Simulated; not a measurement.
# A computed series for BeO: response to strain

Consider BeO in the wurtzite structure (space group P6_3mc, No. 186).

```yaml
crystal:
  lattice:
    - [2.71181, 0.00000, 0.00000]
    - [-1.35591, 2.34850, 0.00000]
    - [0.00000, 0.00000, 4.40456]
  atoms:
    - { symbol: Be, position: [0.66667, 0.33333, 0.00149] }
    - { symbol: Be, position: [0.33333, 0.66667, 0.50149] }
    - { symbol: O, position: [0.66667, 0.33333, 0.62371] }
    - { symbol: O, position: [0.33333, 0.66667, 0.12371] }
```

Cartesian axes are those of the cell as printed.

Strains are applied to the cell and any free atomic positions relax; under biaxial strain the out-of-plane vector relaxes too.

Levels (PAW): PBE (420 eV, without spin-orbit coupling); r2SCAN (500 eV, scalar-relativistic without spin-orbit coupling).

The base cell above is that of PBE; each level relaxes its own structures.

```tsv
case	band gap, PBE	band gap, r2SCAN
biaxial strain −0.37 %, plane normal [001], relaxed out of plane	7.53 eV	8.63 eV
biaxial strain +2.09 %, plane normal [001], relaxed out of plane	7.03 eV	8.09 eV
biaxial strain +2.72 %, plane normal [001], relaxed out of plane	6.90 eV	7.95 eV
isotropic strain −5.68 %	9.32 eV	10.25 eV
isotropic strain −2.21 %	8.16 eV	9.31 eV
uniaxial strain ε_xx = +2.05 %	7.21 eV	8.29 eV
uniaxial strain ε_xx = +2.69 %	7.14 eV	8.21 eV
uniaxial strain ε_yy = −5.69 %	7.74 eV	8.88 eV
strain tensor (xx, yy, zz, yz, xz, xy) = (−1.06, −2.14, −1.83, +0.61, +0.39, +1.02) %	7.93 eV	9.07 eV
strain tensor (xx, yy, zz, yz, xz, xy) = (+0.55, −1.83, +1.37, −0.29, +0.07, +1.62) %	7.26 eV	8.35 eV
strain tensor (xx, yy, zz, yz, xz, xy) = (−1.51, −1.60, +1.70, −0.46, +0.35, +0.77) %	7.44 eV	8.54 eV
strain tensor (xx, yy, zz, yz, xz, xy) = (+2.37, +0.19, −0.20, +0.53, +1.54, +0.26) %	7.11 eV	8.19 eV
```

PBE lies below r2SCAN in every row, by 0.94 eV to 1.15 eV. They put the cases in the same order.

Whether these cells are dynamically stable was not tested.
